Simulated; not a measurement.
Worked example: self-consistent single point of CaI₂ (P3m1, 3 atoms in the cell) in the unnamed code.

Computed with PBEsol, default PAW files made with PBE (plane waves; the unnamed code).

The change in words: lattice scaled by 0.98; kpoints.mp_grid.grid: 6 6 4 → 3 3 2. Reference geometry:
```
CaI2
1.0
    4.55161     0.00000     0.00000
   -2.27581     3.94181     0.00000
    0.00000     0.00000     7.24588
Ca I
1 2
Direct
  0.00000   0.00000   0.00690
  0.33333   0.66667   0.24430
  0.66667   0.33333   0.75570
```

Reference input (self-consistent single point, DFT, PBEsol, plane waves, default PAW files made with PBE): basis.ecutwfc = 30.9 Ry; kpoints.mp_grid.grid = 6 6 4; hamiltonian.xc = pbesol; hamiltonian.pseudopotentials = {kind: paw} (the program's default PAW files); scf.occupations.method = fixed. This run's input differs from it in these lines:

Unnamed-code input:
```diff
@@ -2,5 +2,5 @@
   lattice:
-    - [4.551615, 0.000000, 0.000000]
-    - [-2.275807, 3.941814, 0.000000]
-    - [0.000000, 0.000000, 7.245879]
+    - [4.460583, 0.000000, 0.000000]
+    - [-2.230291, 3.862978, 0.000000]
+    - [0.000000, 0.000000, 7.100961]
   atoms:
@@ -12,3 +12,3 @@
 kpoints:
-  mp_grid: { grid: [6, 6, 4] }
+  mp_grid: { grid: [3, 3, 2] }
 hamiltonian:
```

The program printed (abridged):

```
SCF iter   1: F=—  HF=-16663.147821 eV  |F-HF|=—  |Δ(HF+E_count)|=         —  Δρ=1.99e-3  dr2=3.19e-3  ethr=1.77e-3  ⟨swp⟩=7.3  Hψ=706  notcnv=0  defer=15
all-band conjugate gradients solve this SCF's bands
preconditioner: auto → Resta (q_TF=auto, 2.301 Å⁻¹)
SCF iter   2: F=—  HF=-16663.147119 eV  |F-HF|=—  |Δ(HF+E_count)|=   7.03e-4  Δρ=9.32e-4  dr2=8.75e-4  ethr=7.25e-6  ⟨swp⟩=4.8  Hψ=430  notcnv=0  defer=17
SCF iter   3: F=—  HF=-16663.147197 eV  |F-HF|=—  |Δ(HF+E_count)|=   7.85e-5  Δρ=2.10e-4  dr2=4.53e-5  ethr=1.99e-6  ⟨swp⟩=2.2  Hψ=245  notcnv=0  defer=16
SCF iter   4: F=—  HF=-16663.147233 eV  |F-HF|=—  |Δ(HF+E_count)|=   3.57e-5  Δρ=6.92e-5  dr2=6.81e-6  ethr=1.03e-7  ⟨swp⟩=2.0  Hψ=197  notcnv=0  defer=15
SCF iter   5: F=—  HF=-16663.147240 eV  |F-HF|=—  |Δ(HF+E_count)|=   6.80e-6  Δρ=1.60e-5  dr2=4.27e-7  ethr=1.55e-8  ⟨swp⟩=2.0  Hψ=204  notcnv=0  defer=15
SCF iter   6: F=-16663.147240 eV  HF=-16663.147240 eV  |F-HF|=9.49e-8  |Δ(HF+E_count)|=   6.19e-7  Δρ=5.36e-6  dr2=4.61e-8  ethr=2.27e-10  ⟨swp⟩=15.3  Hψ=1053  notcnv=0
SCF 1 converged in 6 iterations: F = -16663.147240 eV  dr2 = 4.61e-8
Free energy (F): -16663.147240 eV
Internal energy: -16663.147240 eV  (E = F + TS)
E sigma→0 (E₀):  -16663.147240 eV
Fermi energy:    3.924017 eV
--- Forces (eV/Å), atoms counted from 1 ---
  atom   1  Ca    -0.00000000    -0.00000000    -0.26113091
  atom   2  I     -0.00000000    -0.00000000     0.16626027
  atom   3  I      0.00000000     0.00000000     0.09487955
--- Stress (GPa, compression-positive) ---
        0.257233       0.000000       0.000000
        0.000000       0.257233       0.000000
        0.000000       0.000000       0.082576
  P = ⅓ Tr σ = 0.1990 GPa (1.990 kbar)
  The stress holds the Pulay correction. Without it, at fixed plane waves, as pw.x and ABINIT print it: P = 0.1851 GPa
```

The run converged in 6 iterations. Against the reference run the free energy rises by 3.3 meV/atom, the pressure goes from -1.22 to 0.20 GPa, the largest force goes from 0.317 to 0.261 eV/Å and the gap on the mesh goes from 3.592 to 3.701 eV. These differences mix the compression with the error of the coarser k-mesh. The reference's negative pressure means that a slight compression at a fixed mesh lowers the energy, so the rise in energy is not to be read as the cost of compression.

The starting cell comes from a database of computed structures (which also holds hypothetical and non-ambient phases and stackings), without a prior relaxation at this level. Its lattice was rescaled by up to half a per cent. The Ca atom was moved a little off its site along c on purpose, which lowers the space group from the crystal's own P-3m1 to P3m1. For this run, on top of that: lattice scaled by 0.98. Spin-orbit coupling is off. The unnamed code's pressure includes its estimate of the finite-basis (Pulay) stress. Another mesh or the band path of this cell gives a smaller gap, so this value is not converged in the mesh.
